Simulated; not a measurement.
Take IrO₂ in the rutile structure (space group P4_2/mnm, No. 136; a = 4.529 Å, c = 3.180 Å) as the base. Axes: x, y, z lie along a, b, c of the conventional cell.

Level of theory: PBE (PAW, scalar-relativistic without spin-orbit coupling).

Before the change:

```
Property    Value
--------  -------
Pressure  0.0 GPa
```

Modification: strain tensor (xx, yy, zz, yz, xz, xy) = (+1.37, −0.62, +0.58, −0.68, −0.99, +0.89) %, atoms relaxed at fixed cell.

Problem. How does this affect the pressure, largest internal atomic displacement and energy relative to the base?

Solution. The pressure (mean of the normal stresses, compression positive) goes from zero to -3.5 GPa; the largest internal atomic displacement comes out as 0.019 Å; the energy increases by 6.3 meV/atom.

Without a gap, meshes like the base's 10×10×15 leave anisotropic stresses uncertain by several tenths of a GPa, and small strain energies with them. Whether these cells are dynamically stable was not tested. No Hubbard U is applied, and correlation can decide whether such a compound is a metal. All final runs are without spin polarisation.
